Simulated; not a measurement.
Consider TiC in the rock salt structure (space group Fm-3m, No. 225; a = 4.293 Å; relaxed with 0.1 eV smearing). Axes: x, y, z lie along the cube axes.

Structures relaxed with PBEsol, PAW, 420 eV (no spin-orbit coupling).

Base:

Simulated powder pattern, Cu Kα1, λ = 1.54056 Å (kinematic, ideal powder, no thermal factors, no anomalous dispersion; the 10 strongest lines at most, above 2 %, up to 2θ = 90°):

```tsv
2θ (°)	I/Imax (%)	hkl
36.21	87	(111)
42.06	100	(200)
60.99	57	(220)
73.03	30	(311)
76.85	18	(222)
```

After one change:

Simulated powder pattern, Cu Kα1, λ = 1.54056 Å (kinematic, ideal powder, no thermal factors, no anomalous dispersion; the 14 strongest lines at most, above 2 %, up to 2θ = 90°):

```csv
2θ (°),I/Imax (%)
38.51,90
44.76,100
65.16,55
78.31,30
82.52,18
```

Problem. Name the change that was made.
A. isotropic strain −5.76 %
B. uniaxial strain ε_xx = −0.92 %
C. uniaxial strain ε_zz = −1.73 %
D. isotropic strain −1.24 %

Solution. A, isotropic strain −5.76 %. Its volume per atom is 8.28 Å³ against 9.89 Å³, and its space group is Fm-3m (No. 225).

Relaxations keep the symmetry of their start, so a distortion to a lower symmetry or another phase is not found. So far from ambient conditions the real material may have changed phase. No spin polarisation for TiC.
